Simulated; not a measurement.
## Response to strain in Mg2Ge

The reference is Mg2Ge in the anti-fluorite structure (space group Fm-3m, No. 225).

Space group Fm-3m (No. 225); a = 6.4212 Å, b = 6.4212 Å, c = 6.4212 Å, α = 90.00°, β = 90.00°, γ = 90.00°

| atom | site | symmetry | x | y | z |
|---|---|---|---|---|---|
| Ge | 4a | m-3m | 0.0000 | 0.0000 | 0.0000 |
| Mg | 8c | -43m | 0.2500 | 0.2500 | 0.2500 |
(The calculation used a cell of 3 atoms; values per cell refer to that cell.)

Strains are applied to the cell and any free atomic positions relax.

The values are results of PBE (PAW, no spin-orbit coupling), earlier PAW set, not measurements.

Computed cases, in order: isotropic strain −5.76 %; isotropic strain −3.12 %; isotropic strain −1.25 %; isotropic strain −0.76 %; the unstrained base.

Problem. Between which two neighbouring cases does the band gap open or close?

Solution. Between isotropic strain −5.76 % (zero) and isotropic strain −3.12 % (0.08 eV). The whole series: isotropic strain −5.76 %: zero; isotropic strain −3.12 %: 0.08 eV; isotropic strain −1.25 %: 0.13 eV; isotropic strain −0.76 %: 0.15 eV; the unstrained base: 0.17 eV.

The mesh was chosen for an insulator and is coarse for the gapless case. Stability against distortions was not tested. All final runs are without spin polarisation. The zero or small gap of Mg2Ge can change with the level of theory.
